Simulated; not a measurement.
Starting structure for OH on the 1x1 (111) surface of fcc Cu, one in a 2x2 cell, started at the site 'top Cu'.

```
CELL_PARAMETERS angstrom
      5.13360     0.00000     0.00000
     -2.56680     4.44582     0.00000
      0.00000     0.00000    25.50000
ATOMIC_POSITIONS crystal
  Cu 0.16667 0.33333 0.37817
  Cu 0.16667 0.83333 0.37817
  Cu 0.66667 0.33333 0.37817
  Cu 0.66667 0.83333 0.37817
  Cu 0.33333 0.16667 0.45940
  Cu 0.33333 0.66667 0.45940
  Cu 0.83333 0.16667 0.45940
  Cu 0.83333 0.66667 0.45940
  Cu 0.00000 0.00000 0.54060
  Cu 0.00000 0.50000 0.54060
  Cu 0.50000 0.00000 0.54060
  Cu 0.50000 0.50000 0.54060
  Cu 0.16667 0.33333 0.62183
  Cu 0.16667 0.83333 0.62183
  Cu 0.66667 0.33333 0.62183
  Cu 0.66667 0.83333 0.62183
  O  0.16667 0.33333 0.70026
  H  0.27380 0.33333 0.73163
```

All values below come from PBE (plane waves to 420 eV, PAW).

Set-up: 18 atoms, 6.2 Å thick at the start under the adsorbate (thin: gaps and levels are the slab's own); mesh 6x6x1; 0.1 eV smearing; dipole correction on; 8 atoms held, the rest relaxed; held to the start's symmetry, so lower structures may exist; spin-polarised, no spin-orbit, no U, no dispersion correction. Held atoms (counted from 1): 1, 2, 3, 4, 5, 6, 7, 8.

Which atoms move most when this structure relaxes, how far, and what energy is gained?

the energy falls by 0.78 eV. The run ends with a moment of 0.0 μB a cell. At the end it is bonded to 3 Cu. In PBE it is, or lies within 0.03 eV of, the lowest of the starts that converged. Moves over a fifth of the largest (Å, atoms counted from 1):

```json
[
 {"atom": "H18", "Δx": "-1.82", "Δy": "-0.74", "Δz": "-0.42"},
 {"atom": "O17", "Δx": "-1.28", "Δy": "-0.74", "Δz": "-0.59"}
]
```

Path of the relaxation:

```csv
step,E − E_final (eV),largest force component (eV/Å)
1,0.782,1.350
3,0.539,0.961
6,0.491,0.049
8,0.468,0.183
11,0.287,0.552
13,0.093,0.340
16,0.004,0.084
19,0.000,0.002
```
